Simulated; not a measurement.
Functionals compared on the clean (110) surface of bcc Ta (2x2 cell, four layers), in the program (plane waves, PAW). The structure was relaxed with PBE; the other rows are single points on it. Cutoff 420 eV (500 eV for r2SCAN).

Slab: 16 atoms, 6.8 Å thick at the start (thin: gaps and levels are the slab's own); k 5x5x1, smearing 0.1 eV, dipole-corrected; 8 atoms held, the rest relaxed; symmetry of the start imposed; no spin, no spin-orbit, no U. These notes are the PBE run's.

```csv
functional,work function of the top face (eV),rough cost of the single point
PBE,4.77,–
RPBE,[?],roughly 40 core-seconds
r2SCAN,4.88,roughly 90 core-seconds
```

Q: Complete the blanks.

A: 
- RPBE, work function of the top face (eV): 4.65

The program is a quantum-chemistry and plane-wave code.
